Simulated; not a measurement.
Start from Ni3Sn4 (space group C2/m, No. 12; a = 12.307 Å, b = 4.100 Å, c = 5.272 Å, α = γ = 90.00°, β = 105.10°; non-magnetic).

Computed with plane-wave PAW DFT at the PBE level (unnamed code 420 eV), without spin-orbit coupling, earlier PAW set.

Before the change:

The pressure is 0.0 GPa.

One thing is altered: every lattice vector is shortened by 2.51 %, atoms relaxed at fixed cell.

**Question.** How does this affect the pressure?

**Answer.** The pressure (mean of the normal stresses, compression positive) goes from zero to 9.2 GPa.

**Question.** Estimate the effect on the energy relative to the base.

**Answer.** The energy rises by 36 meV/atom.

**Question.** Predict the new largest internal atomic displacement.

**Answer.** The largest internal atomic displacement is 0.015 Å.

The cells carry an imposed strain or load. Whether these cells are dynamically stable was not tested. Starting moments died away, wholly or in part, for the base; another magnetic solution may exist. All final runs are without spin polarisation.
